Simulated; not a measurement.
The cell is made up: elements placed on another compound's structure type, so the phase may be hypothetical.

By PBEsol, the system below comes out a metal.

A figure of merit of an interconnect metal is its ballistic conductance per area.

Input:

```yaml
crystal:
  lattice:
    - [3.79448, 0.00000, 0.00000]
    - [0.00000, 3.79448, 0.00000]
    - [0.00000, 0.00000, 3.79448]
  atoms:
    - { symbol: Ru, position: [0.00000, 0.00000, 0.00000] }
    - { symbol: N, position: [0.00000, 0.50000, 0.00000] }
    - { symbol: N, position: [0.50000, 0.00000, 0.00000] }
    - { symbol: N, position: [0.00000, 0.00000, 0.50000] }
```

Space group of this cell: Pm-3m, ReO3 type. The cell was relaxed by PBE-D3(BJ); by PBEsol its mean pressure is -3.2 GPa.

The current flows along the normal of the first two printed cell vectors. No spin-orbit coupling; the value is a mean over 0.1 eV about the Fermi level.

Question: Compute, with PBEsol, the ballistic conductance per area.

Answer: 0.93 × 10¹⁵ S/m² for both spins.
